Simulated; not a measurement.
Base system: PbSe in the rock salt structure (space group Fm-3m, No. 225; a = 6.2177 Å).

Calculations: PBE/PAW, no spin-orbit coupling, earlier PAW set.

One change was made to it. Results:

```json
[
 {"quantity": "lattice parameter a", "base": "621.8 pm", "after": "606.1 pm"},
 {"quantity": "band gap", "base": "0.44 eV", "after": "0.19 eV"}
]
```

Problem. Which change produced these results?
(A) pressure 1.8 GPa
(B) pressure 60 GPa
(C) pressure 18 GPa
(D) pressure 4.2 GPa

Solution. D, pressure 4.2 GPa. For comparison, the band gap in the other runs: pressure 60 GPa gives zero; pressure 1.8 GPa gives 0.33 eV; pressure 18 GPa gives zero.

A case with no gap was solved on a k-mesh chosen for an insulator, which is coarse for it. With Pb present, leaving out spin-orbit coupling can change the band edges. Load acts through the strain it causes; cell and atoms are relaxed under it. Whether these cells are dynamically stable was not tested. Competing high-pressure phases were not computed. All final runs are without spin polarisation. Gaps under 0.05 eV, about the width of the smearing, are given as zero. The zero or small gap of PbSe under pressure 4.2 GPa, PbSe under pressure 60 GPa and PbSe under pressure 18 GPa can change with the level of theory.
